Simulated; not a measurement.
Relaxation of the outer planes of the (110) surface of NbAs in its 1x1 cell (cut with top plane As + Nb, bottom plane As + Nb), outermost plane spacing 1.23 Å in the ideal cut.

Method: PBE (plane waves to 420 eV, PAW).

Set-up: 18 atoms, As9Nb9, 9.8 Å thick at the start (thin: gaps and levels are the slab's own); mesh 8x7x1; 0.1 eV smearing; dipole correction on; all atoms relaxed; start symmetry kept, larger cells not searched; no spin, no spin-orbit, no U.

```csv
plane,atoms,bulk spacing to the next (Å),relaxed spacing (Å),change (%),rumpling (Å)
1,Nb + As,1.228,(withheld),(withheld),(withheld)
2,Nb + As,1.228,1.296,5.5,0.29 (As outermost)
```

What belongs in the gaps?


- 1, relaxed spacing (Å): 1.113
- 1, change (%): -9.4
- 1, rumpling (Å): 0.35 (As outermost)
